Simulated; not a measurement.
Terminations of the (0001) surface of hcp Os, measured from the surface 'clean 1x1'. Atoms come from or go to: Au: fcc Au, Cu: fcc Cu, Ga: alpha gallium, Mo: bcc Mo, Os: hcp Os, Pt: fcc Pt, Rh: fcc Rh, Ta: bcc Ta, W: bcc W. ΔE is the energy of forming the row's surface from that one (negative: more stable at these reservoirs); the vacuum level's shift is aligned on the shared bottom. No zero-point or thermal terms. These are constructed structures in small cells; real faces may alloy, dewet or reconstruct in larger ones, and not all known structures of the face are among them. Slabs of about 11 Å, not counting added layers, Fermi-Dirac smearing of 0.1 eV. Bottom of the slabs: a bare face, its two planes held. Relaxed from the named starts with such symmetry as they have, on meshes of like density; energies extrapolated to zero smearing; no spin-orbit coupling, no U. Spin-polarised runs, if any, are marked in brackets, and their order is one that fits the cell; the others ran without spin. A dash marks a value that is undefined for that row (no clear gap, or no work function of a gapped slab) or was not read reliably on its mesh.

Level of theory: PBE (plane waves to 420 eV, PAW).

| surface | atoms added per 1x1 | ΔE per 1x1 (eV) | shift of the vacuum level (eV) | work function (eV) |
|---|---|---|---|---|
| clean 1x1 | none | 0.00 | 0.00 | 5.30 |
| a pseudomorphic layer of Mo in the host's stacking | +1 Mo | 0.07 | -0.41 | 4.87 |
| a layer of Cu in place of the second plane | +1 Cu, -1 Os | 0.87 | 0.40 | 5.71 |
| a pseudomorphic layer of W in the host's stacking | +1 W | 0.24 | -0.05 | 5.23 |
| one row in 3 of the top plane missing | -0.333 Os | (withheld) | -0.40 | 4.86 |
| a pseudomorphic layer of Rh in the host's stacking | +1 Rh | (withheld) | -0.32 | 4.97 |
| a pseudomorphic layer of Au in the host's stacking | +1 Au | -0.41 | -0.13 | 5.17 |
| a pseudomorphic layer of Pt in the host's stacking | +1 Pt | -0.67 | 0.10 | 5.40 |
| a layer of Rh in place of the second plane | -1 Os, +1 Rh | 0.24 | 0.25 | 5.56 |
| one row in 4 of the top plane missing | -0.25 Os | (withheld) | -0.40 | 4.87 |
| a layer of Ga in place of the second plane | +1 Ga, -1 Os | 0.35 | 0.33 | 5.59 |
| a layer of Ta in place of the second plane | -1 Os, +1 Ta | (withheld) | -0.36 | 4.90 |

Task: Complete the blanks.

Result: 
- one row in 3 of the top plane missing, ΔE per 1x1 (eV): 0.52
- a pseudomorphic layer of Rh in the host's stacking, ΔE per 1x1 (eV): -0.42
- one row in 4 of the top plane missing, ΔE per 1x1 (eV): 0.41
- a layer of Ta in place of the second plane, ΔE per 1x1 (eV): 0.08
